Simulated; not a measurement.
Consider Ir in the fcc (Cu type) structure (space group Fm-3m, No. 225; a = 3.8309 Å; relaxed with 0.1 eV smearing). Axes: x, y, z lie along the cube axes.

Method: PBEsol (PAW; 420 eV plane waves; scalar-relativistic without spin-orbit coupling), earlier PAW set.

For the base:

The shortest interatomic distance comes out as 2.709 Å.

Modification: the cell is compressed by 2.89 % along x with no lateral relaxation; the atoms relax in the strained cell.

**Question.** Estimate the effect on the shortest interatomic distance.

**Answer.** The shortest interatomic distance shrinks by 0.039 Å to 2.670 Å.

**Question.** Estimate the effect on the stress.

**Answer.** The stress (xx, yy, zz, yz, xz, xy; compression positive) is (20.4, 8.4, 8.4, 0.0, 0.0, 0.0) GPa.

**Question.** Predict the new energy relative to the base.

**Answer.** The energy increases by 25 meV/atom.

Whether these cells are dynamically stable was not tested. All final runs are without spin polarisation.
